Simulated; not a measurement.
A self-consistent single point of ZrHg3 (Pm-3m, 4 atoms in the cell) with the unnamed code.

Level of theory: PBEsol, PAW files made with PBE (plane waves; the unnamed code).

```
ZrHg3
1.0
    4.41774     0.00000     0.00000
    0.00000     4.41774     0.00000
    0.00000     0.00000     4.41774
Zr Hg
1 3
Direct
  0.00000   0.00000   0.00000
  0.50000   0.50000   0.00000
  0.00000   0.50000   0.50000
  0.50000   0.00000   0.50000
```

Reference input (self-consistent single point, DFT, LDA (PW92), plane waves, PAW files made with PBE): kpoints.mp_grid.grid = 8 8 8; hamiltonian.xc = lda; hamiltonian.pseudopotentials = {kind: paw} (the program's default PAW files); scf.occupations.method = gaussian; scf.occupations.width = 0.1 eV. This run's input differs from it in these lines:

Unnamed-code input:
```diff
@@ -14,3 +14,3 @@
 hamiltonian:
-  xc: lda
+  xc: pbesol
   pseudopotentials: { paw: { folder: ./paw }, kind: paw }
```

Log, with long lists cut:

```
SCF iter   1: F=—  HF=-45143.295633 eV  |F-HF|=—  |Δ(HF+E_count)|=         —  Δρ=9.45e-2  dr2=1.96e1  ethr=3.10e-3  ⟨swp⟩=6.1  Hψ=5090  notcnv=0  defer=2
all-band conjugate gradients solve this SCF's bands
preconditioner: auto → Kerker (q_TF=auto, 2.648 Å⁻¹)
SCF iter   2: F=—  HF=-45139.955199 eV  |F-HF|=—  |Δ(HF+E_count)|=    3.34e0  Δρ=3.12e-2  dr2=2.37e0  ethr=3.10e-3  ⟨swp⟩=3.0  Hψ=2907  notcnv=0  defer=71
   [... lines left out ...]
SCF iter   6: F=—  HF=-45139.348416 eV  |F-HF|=—  |Δ(HF+E_count)|=   7.43e-4  Δρ=2.84e-4  dr2=5.83e-5  ethr=4.72e-6  ⟨swp⟩=2.1  Hψ=2071  notcnv=0  defer=67
SCF iter   7: F=—  HF=-45139.348404 eV  |F-HF|=—  |Δ(HF+E_count)|=   1.24e-5  Δρ=6.67e-5  dr2=5.66e-6  ethr=8.10e-8  ⟨swp⟩=2.0  Hψ=2331  notcnv=0  defer=67
SCF iter   8: F=—  HF=-45139.348404 eV  |F-HF|=—  |Δ(HF+E_count)|=   1.54e-7  Δρ=1.18e-5  dr2=1.24e-7  ethr=7.87e-9  ⟨swp⟩=2.0  Hψ=2160  notcnv=0  defer=67
SCF iter   9: F=-45139.348404 eV  HF=-45139.348404 eV  |F-HF|=2.76e-9  |Δ(HF+E_count)|=   2.22e-8  Δρ=3.21e-6  dr2=9.77e-9  ethr=1.39e-10  ⟨swp⟩=10.3  Hψ=5837  notcnv=0
SCF 1 converged in 9 iterations: F = -45139.348404 eV  dr2 = 9.77e-9
Free energy (F): -45139.348404 eV
Internal energy: -45139.326219 eV  (E = F + TS)
E sigma→0 (E₀):  -45139.337312 eV
Entropy (-TS):   -0.022185 eV (-5.546 meV/atom)
Fermi energy:    16.228432 eV
--- Forces (eV/Å), atoms counted from 1 ---
  atom   1  Zr    -0.00000000     0.00000000    -0.00000000
   [... zero for the other atoms too ...]
--- Stress (GPa, compression-positive) ---
       -3.527482       0.000000       0.000000
       -0.000000      -3.527482      -0.000000
        0.000000      -0.000000      -3.527482
  P = ⅓ Tr σ = -3.5275 GPa (-35.275 kbar)
  The stress holds the Pulay correction. Without it, at fixed plane waves, as pw.x and ABINIT print it: P = -3.5652 GPa
```

The run converged in 9 iterations. Against the reference run the pressure goes from -6.48 to -3.53 GPa.

The starting cell comes from a database of computed structures (which also holds hypothetical and non-ambient phases and stackings), without a prior relaxation at this level. With a pressure of about -4 GPa the cell is away from its equilibrium volume at this level. The unnamed code's pressure includes its estimate of the finite-basis (Pulay) stress.
